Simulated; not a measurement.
# CdTe: isotropic strain −2.30 %

The reference is CdTe in the rock salt structure (space group Fm-3m, No. 225; a = 6.127 Å; relaxed with 0.1 eV smearing).

The change: the cell is scaled by 0.9770 in all directions; the atoms relax in the strained cell.

Level of theory: PBE/PAW, scalar-relativistic without spin-orbit coupling. Settings: 16×16×16 k-points, 0.1 eV Fermi–Dirac smearing.

| quantity | base | changed | shift |
|---|---|---|---|
| volume per atom | 28.75 Å³ | 26.81 Å³ | -1.94 Å³ |
| space group | Fm-3m (No. 225) | Fm-3m (No. 225) | – |
| shortest interatomic distance | 3.063 Å | 2.993 Å | -0.070 Å |
| energy relative to the base (free energy F) | 0 meV/atom | +22 meV/atom | +22 meV/atom |
| pressure | 0.0 GPa | 3.8 GPa | +3.8 GPa |
| band gap | zero | zero | – |

No phonon test of stability was made. All final runs are without spin polarisation. This is not the structure that CdTe has at room temperature and ambient pressure.
